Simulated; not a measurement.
The reference is Mo in the bcc (W type) structure (space group Im-3m, No. 229; a = 3.1611 Å; relaxed with 0.1 eV smearing). Axes: x, y, z lie along the cube axes.

Method: PBE (PAW; 420 eV plane waves; scalar-relativistic without spin-orbit coupling).

For the base:

| Property | Value |
|---|---|
| Shortest interatomic distance | 2.738 Å |
| Band gap | zero |

It is then changed as follows: a pure shear with ε_xy = ε_yx = 0.0057; the atoms relax in the strained cell.

**Question.** What does the calculation give for the stress, energy relative to the base, shortest interatomic distance and band gap after the change?

**Answer.** The stress (xx, yy, zz, yz, xz, xy; compression positive) is (0.0, 0.0, 0.0, 0.0, 0.0, -1.1) GPa; the energy rises by 0.6 meV/atom; the shortest interatomic distance shrinks by 0.0104 Å to 2.727 Å; the band gap stays zero.

Whether these cells are dynamically stable was not tested. All final runs are without spin polarisation.
